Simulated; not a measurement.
A junction of BeTe and ZnS (zinc blende or diamond type) with the (110) plane, the lattice of BeTe, plain interfaces has a valence offset of -1.20 eV and a conduction offset of -1.20 eV (ZnS less BeTe; cell of 7/7 layers).

Plane-wave PAW runs of the program at 420 eV without spin–orbit coupling: superlattices relaxed at PBE give the line-up of the potential, and HSE06 the edges of the strained bulks, on coarser meshes and at the points of PBE's edges. Conduction edges are the lowest valleys, and lattices are PBE's, which mostly lie over measured ones. Materials are held in the type named, stable or not, and perovskites are cubic and untilted by symmetry.

The pair is picked from cases where an offset moves by 0.05 eV or more; larger jumps than 0.2 eV per 1 % of strain are left out as doubtful line-ups.

Task: How do they change on going to the lattice of Si, all else kept?

Result: The valence offset moves by -0.44 eV to -1.64 eV, and the conduction offset moves by +0.64 eV to -0.56 eV.
